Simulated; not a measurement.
# A computed series for Li2Se: response to strain

The reference is Li2Se in the anti-fluorite structure (space group Fm-3m, No. 225).

```
Li2Se
1.0
    0.00000     2.97241     2.97241
    2.97241     0.00000     2.97241
    2.97241     2.97241     0.00000
Li Se
2 1
Direct
  0.25000   0.25000   0.25000
  0.75000   0.75000   0.75000
  0.00000   0.00000   0.00000
```

Cartesian axes are those of the cell as printed.

Strains are applied to the cell and any free atomic positions relax; under biaxial strain the out-of-plane vector relaxes too.

The values are results of PBEsol (PAW; 420 eV plane waves; without spin-orbit coupling), not measurements.

| variant | smallest direct gap | electron mass | out-of-plane strain |
|---|---|---|---|
| base | 3.36 eV | 0.61 mₑ along k, 0.31 mₑ across (at X) | – |
| biaxial strain −2.50 %, plane normal [111], relaxed out of plane | 3.43 eV | 0.61 mₑ along k, 0.30 mₑ across (at X) | … |
| biaxial strain −2.08 %, plane normal [111], relaxed out of plane | 3.43 eV | 0.61 mₑ along k, 0.30 mₑ across (at X) | +0.95 % |
| biaxial strain −1.67 %, plane normal [111], relaxed out of plane | 3.42 eV | 0.61 mₑ along k, 0.30 mₑ across (at X) | +0.76 % |
| biaxial strain −1.25 %, plane normal [111], relaxed out of plane | 3.41 eV | 0.61 mₑ along k, 0.30 mₑ across (at X) | +0.57 % |
| biaxial strain +0.42 %, plane normal [111], relaxed out of plane | 3.32 eV | 0.62 mₑ along k, 0.31 mₑ across (at X) | -0.18 % |
| biaxial strain +0.83 %, plane normal [111], relaxed out of plane | 3.27 eV | 0.62 mₑ along k, 0.31 mₑ across (at X) | … |
| biaxial strain +1.25 %, plane normal [111], relaxed out of plane | 3.23 eV | 0.62 mₑ along k, 0.31 mₑ across (at X) | -0.54 % |
| biaxial strain +1.67 %, plane normal [111], relaxed out of plane | 3.18 eV | 0.62 mₑ along k, 0.31 mₑ across (at X) | -0.73 % |
| biaxial strain +2.08 %, plane normal [111], relaxed out of plane | 3.14 eV | 0.62 mₑ along k, 0.31 mₑ across (at X) | -0.90 % |

Q: Complete the table.

A: 
- biaxial strain −2.50 %, plane normal [111], relaxed out of plane, out-of-plane strain: +1.14 %
- biaxial strain +0.83 %, plane normal [111], relaxed out of plane, out-of-plane strain: -0.36 %

Effective masses come from finite differences of ±0.01 Å⁻¹. Along k means along the line from Γ to the band edge. No phonon test of stability was made.
